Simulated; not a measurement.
A structure of beta tin (1 0 0) on beta Ga2O3 (1 0 0) (film strained to the substrate, started from cuts of the bulks and a machine-learned relaxation; slabs O20Ga12 and Sn8, which can lie off the formulas) off equilibrium:

```xyz
40
Lattice="5.8773 0.0000 -0.0117 0.0000 3.0834 -0.0096 -1.5317 -1.1253 31.2680" Properties=species:S:1:pos:R:3 pbc="T T T"
O      3.0259    -0.1055     0.9397
O      4.3836     1.4680     7.1644
Ga     0.0601     1.4421     2.3340
Ga     1.4834    -0.0772     5.9869
Ga     2.9262    -0.0940     2.8917
Ga     4.4784     1.4611     5.2228
O      1.7204     1.4475     3.0661
O     -0.1513    -0.0808     5.0913
O      4.2908     1.4499     3.1476
O      3.1070    -0.0830     5.0147
O      1.5100     1.4679     7.0229
O      0.0276    -0.1041     1.2351
Ga     4.4169    -0.0703     8.2196
Ga    -0.0133     1.4938    12.0113
Ga     1.3951     1.4750     8.9936
Ga     3.0098    -0.0474    11.2402
O      0.1800    -0.0666     9.0854
O      4.2245     1.4937    11.1461
O      2.7995    -0.0618     9.1837
O      1.6059     1.4876    11.0510
O      0.0254    -0.0454    13.0660
O      1.4328     1.4599    19.2855
Ga     2.9456     1.5015    14.2458
Ga     4.3721    -0.0586    17.8936
Ga    -0.0514    -0.0441    15.0080
Ga     1.5105     1.4782    17.3297
O      4.5786     1.4994    15.1434
O      2.7176    -0.0677    17.1460
O      1.3183     1.4911    15.2126
O      0.1440    -0.0526    17.0859
O      4.4009     1.4853    18.9946
O      2.9084    -0.0437    13.2108
Sn     2.9110     1.8816    24.1548
Sn    -0.0234     0.7994    24.1732
Sn     0.0207     1.1802    20.9132
Sn     2.9186    -1.4381    20.8259
Sn     2.9650     1.9219    30.6063
Sn     0.0551     1.5864    30.6310
Sn    -0.0227     0.2891    27.3353
Sn     2.9139    -0.5656    27.3406
```

The numbers are results of PBE (plane waves to 420 eV, PAW), not measurements. Spin–orbit coupling is left out; the runs are not spin-polarised. Its k-point mesh 5×8×1, Fermi–Dirac width 0.05 eV.

### Question
What forces act on the atoms (eV/Å, in the order given), and what is the pressure?

### Answer
```tsv
atom	Fx	Fy	Fz
O1	0.004	-0.043	-0.136
O2	-0.037	0.006	0.211
Ga3	-0.043	-0.023	-0.403
Ga4	0.005	0.000	-0.120
Ga5	0.051	-0.003	-0.114
Ga6	-0.033	-0.007	-0.302
O7	0.083	0.018	0.249
O8	0.041	-0.002	0.054
O9	-0.131	-0.021	0.365
O10	-0.036	-0.003	0.019
O11	0.052	-0.001	0.173
O12	0.074	-0.029	0.046
Ga13	-0.012	0.000	-0.283
Ga14	0.035	-0.009	0.281
Ga15	0.037	0.011	-0.085
Ga16	-0.037	-0.021	0.063
O17	-0.003	0.003	0.139
O18	0.013	-0.011	-0.134
O19	-0.019	-0.002	0.180
O20	0.025	-0.001	-0.186
O21	0.048	-0.006	-0.198
O22	-0.048	-0.014	0.141
Ga23	-0.025	-0.013	0.116
Ga24	0.022	-0.017	0.402
Ga25	0.033	-0.017	0.286
Ga26	-0.034	0.004	0.134
O27	-0.039	-0.009	-0.054
O28	-0.102	-0.004	-0.232
O29	0.030	-0.006	-0.007
O30	0.127	0.008	-0.361
O31	-0.013	-0.024	-0.030
O32	-0.054	-0.011	-0.167
Sn33	0.016	0.057	0.441
Sn34	-0.019	-0.037	0.482
Sn35	-0.151	0.022	-0.191
Sn36	0.193	0.101	-0.084
Sn37	0.072	0.077	0.142
Sn38	-0.119	0.048	-0.021
Sn39	0.009	0.079	-0.385
Sn40	-0.012	-0.097	-0.433
```

Pressure: 1.85 GPa.
